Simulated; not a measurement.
System: S vacancy in CaS (Fm-3m) (neutral cell). The step: one S atom jumps into the vacancy from a nearby S site; the atom moves 4.03 Å along (0.00, 0.50, 0.50) of the unit cell; the moving atom starts with neighbours 6 Ca at 2.85 Å and ends with 6 Ca at 2.85 Å. A PBE band (plane-wave PAW, the Γ point alone, 64 host sites, 48 SCF runs with any check of the saddle's order, static, no finite-size correction) gives a forward barrier of 2.68 eV. The program found a first-order saddle point. The charge state is imposed; whether it is stable for some Fermi level was not computed. Forms of the defect that were not tried may lie lower.

Single points at the band's start and saddle point can refine it. Rough cost of one point, in units of the band's mean SCF on the same machine:

```json
[
 {"Level": "PBE, a 2×2×2 k-point mesh shifted by half a step", "Cost of one point": "about 8"},
 {"Level": "r2SCAN at 500 eV, the Γ point alone", "Cost of one point": "about 4"}
]
```

### Question
Which of these move the barrier by more than 0.1 eV, and how far does each move it?

### Answer
PBE, a 2×2×2 k-point mesh shifted by half a step: +0.33 eV; r2SCAN at 500 eV, the Γ point alone: +0.42 eV. Each functional is compared with PBE at the same k-points.

The program is a first-principles code.
